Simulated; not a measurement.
Carrier properties of TlBr under load (space group P4/mmm)

Given:

```xyz
2
Lattice="4.0622 0.0000 0.0000 0.0000 4.0622 0.0000 0.0000 0.0000 3.9164" Properties=species:S:1:pos:R:3 pbc="T T T"
Tl     0.0000     0.0000     0.0000
Br     2.0311     2.0311     1.9582
```

Calculation: r2SCAN+D4 with spin-orbit coupling, rigid bands (plane waves, PAW). Condition of this run: biaxial stress xx = yy = -1 GPa (compression positive) (the target of the relaxation). How the cell was made: cell and atoms relaxed with r2SCAN+d4, then loaded as said.

The band gap comes out as 1.65 eV. The electron conductivity mass (300 K, dilute) is 0.34 (x), 0.34 (y), 0.31 (z) mₑ and the hole conductivity mass (300 K, dilute) is 0.44 (x), 0.44 (y), 0.61 (z) mₑ. The effective density of states N_c (300 K) is 4.9e18 cm⁻³. The effective density of states N_v (300 K) is 1.5e19 cm⁻³ and the density-of-states mass, electrons is 0.34 mₑ. The density-of-states mass, holes comes out as 0.72 mₑ. The Seebeck coefficient, n-type 1e19 cm⁻³, 300 K comes out as -164 μV/K and the Seebeck coefficient, p-type 1e19 cm⁻³, 300 K is 261 μV/K.

Rigid bands; masses and Seebeck coefficients take one relaxation time τ for all states and one kind of carrier; polarons and phonon drag are left out. Geometry: cell and atoms relaxed with r2SCAN+D4.
